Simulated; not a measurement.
Start of a relaxation of TiAl (1 0 1) on corundum In2O3 (0 0 1) (film strained to the substrate, faces as cut), prepared with a machine-learned potential:

```xyz
46
Lattice="5.5757 0.0000 -0.0167 2.7879 4.8287 0.0006 -1.0109 -2.3594 25.3570" Properties=species:S:1:pos:R:3 pbc="T T T"
In     5.5630     3.2097     2.7759
In     5.4522     0.0496     3.4534
In     2.8681     1.7442     1.1982
In     2.7384     1.6894     5.2386
O      6.3432     1.7913     4.3840
O      4.8424     1.4412     1.8875
O      3.4991    -0.0975     4.3140
O      7.5564     3.3718     2.0705
O      3.8856     3.3013     4.3207
O      2.2118    -0.3750     1.0224
In     5.5475     0.0701     7.6820
In     2.7672     1.6670     8.3920
In     5.5299     3.2907     5.9295
In     5.5741     3.2758    10.1546
O      3.6048     3.4354     9.2926
O      1.9259     3.1271     6.8064
O      6.3883     1.5008     9.2606
O      1.9295     0.2362     6.8300
O      3.9102     0.0605     9.2861
O      4.4048     1.6769     6.7996
In     2.8548     1.6813    12.6160
In     5.5408     3.2933    13.3084
In     5.5826     0.0369    10.8275
In     5.4342     0.0586    14.7508
O      3.4362     0.2594    14.1577
O      1.9640    -0.0827    11.7154
O      3.5733     3.1460    14.0594
O      4.8144     1.8099    11.7692
O      6.4385     1.9938    14.9455
O      7.2244     3.2599    11.7691
Ti     1.2346     1.7885    16.8173
Ti     4.0500     1.7114    17.2058
Al    -0.1369    -0.7032    17.3451
Al     2.6268    -0.6247    17.1249
Ti     1.2922     0.2113    19.4563
Ti     4.0686     0.1862    19.5146
Al     2.6805     2.5741    19.4903
Al     5.4866     2.6018    19.4323
Ti     1.3196    -1.4377    21.8746
Ti     4.1185    -1.4407    21.7877
Al     2.7300     1.0041    21.8440
Al     5.4801     0.9928    21.8628
Ti     4.1319     1.8560    24.5213
Ti     6.9360     1.8082    24.0931
Al     2.7999    -0.5883    24.0146
Al     5.5088    -0.5777    24.1708
```

The numbers are results of PBE (plane waves to 420 eV, PAW), not measurements. Scalar-relativistic, without spin–orbit coupling; the runs are not spin-polarised. Its k-point mesh 6×6×1, Fermi–Dirac width 0.05 eV.

Held fixed: cell quantities a, b, gamma; free forces relaxed under 0.04 eV/Å.

Q: What does it relax into, and how much energy is released?

A: The energy falls by 2.319 eV, and the end has space group P1.

```xyz
46
Lattice="5.5756 0.0005 0.0389 2.7880 4.8280 -0.0780 -0.7586 -2.9177 25.3397" Properties=species:S:1:pos:R:3 pbc="T T T"
In     5.7886     2.8447     2.7973
In     5.7753    -0.3392     3.3570
In     3.1519     1.2328     1.0423
In     3.0228     1.3096     5.1834
O      6.6749     1.4322     4.2757
O      4.9525     1.0869     2.0342
O      3.8263    -0.5239     4.3152
O      7.5630     3.0751     1.5546
O      4.0845     2.9537     4.2338
O      1.9083    -0.6048     1.5469
In     5.8002    -0.2440     7.6835
In     3.0016     1.3819     8.3574
In     5.8141     2.9402     5.8964
In     5.7750     3.0259    10.0662
O      3.8250     3.1910     9.1922
O      2.1884     2.7746     6.7324
O      6.6019     1.2225     9.2475
O      2.1998    -0.0845     6.7933
O      4.1353    -0.2046     9.2953
O      4.6663     1.3427     6.7460
In     3.0247     1.4805    12.6853
In     5.7976     3.1257    13.1655
In     5.7780    -0.1703    10.8579
In     5.6465    -0.0859    15.0044
O      3.8452     0.0550    14.0101
O      2.1261    -0.2910    11.7652
O      4.0219     2.8973    14.4094
O      4.9741     1.6639    11.7264
O      6.8846     1.7494    14.4974
O      7.5037     3.0147    11.7309
Ti     1.2830     2.2533    16.3328
Ti     4.0199     2.4239    16.3231
Al    -0.1670     0.1373    17.5686
Al     2.6666     0.0852    17.4292
Ti     1.2403     0.3343    19.8913
Ti     4.0192     0.3301    19.9323
Al     2.6388     2.6585    18.8934
Al     5.4144     2.7090    18.9180
Ti     1.2105    -2.0490    21.4557
Ti     4.0072    -2.0447    21.4516
Al     2.5997     0.4479    22.3722
Al     5.3995     0.3967    22.3870
Ti     3.9593     0.8176    24.9308
Ti     6.7964     0.6353    24.9803
Al     2.6200    -1.8702    23.7769
Al     5.3580    -1.8296    23.9525
```
